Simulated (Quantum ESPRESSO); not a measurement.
## Relaxation of cell and atoms of TaC (Fm-3m, 2 atoms in the cell) at several settings

```
TaC
1.0
   -2.24574     0.00000     2.24574
    0.00000     2.24574     2.24574
   -2.24574     2.24574     0.00000
Ta C
1 1
Direct
  0.00000   0.00000   0.00000
  0.50000   0.50000   0.50000
```

Base: PBEsol, PseudoDojo standard norm-conserving (PBESOL) pseudopotentials in Quantum ESPRESSO 7.5. Its settings: ecutwfc = 85 Ry; occupations = smearing; smearing = cold; degauss = 0.0099958 Ry; potentials = {Ta: Ta.upf, C: C.upf}; K_POINTS = automatic 9 9 9 0 0 0; conv_thr = 1e-11 Ry. Starting volume 11.33 Å³ per atom.

Each line gives the change from the base single point and the result:

- calculation: scf → vc-relax; tprnfor: true → default; tstress: true → default; press: default → 50 kbar: pressure 4.94 GPa; final cell a = b = c = 3.1252 Å, α = β = γ = 60.00°; final volume per atom 10.79 Å³; relaxation steps 3; free energy against the base single point -11.0 meV/atom.
- calculation: scf → vc-relax; tprnfor: true → default; tstress: true → default; vdw_corr: default → grimme-d3; dftd3_version: default → 4; dftd3_threebody: default → false [DFT, PBEsol-D3(BJ), plane waves, PseudoDojo standard norm-conserving (PBESOL) pseudopotentials]: pressure -0.02 GPa; final cell a = 3.119 Å, b = 3.119 Å, c = 3.119 Å, α = 60.00°, β = 60.00°, γ = 60.00°; final volume per atom 10.73 Å³; relaxation steps 4.
- calculation: scf → vc-relax; tprnfor: true → default; tstress: true → default; ecutwfc: 85 Ry → 51 Ry: pressure -0.84 GPa; final cell a = b = c = 3.128 Å, α = β = γ = 60.00°; final volume per atom 10.82 Å³; relaxation steps 3; free energy against the base single point 66.8 meV/atom. This rise comes from the smaller basis, not from the relaxation. The leftover pressure appears because the last single point rebuilds the plane-wave basis for the final cell, so at this cutoff the relaxed volume isn't converged.

The starting cell comes from a database of computed structures (which also holds hypothetical and non-ambient phases and stackings), without a prior relaxation at this level. Its lattice was rescaled by a random factor within 2.5 % of one. Spin polarisation is off.
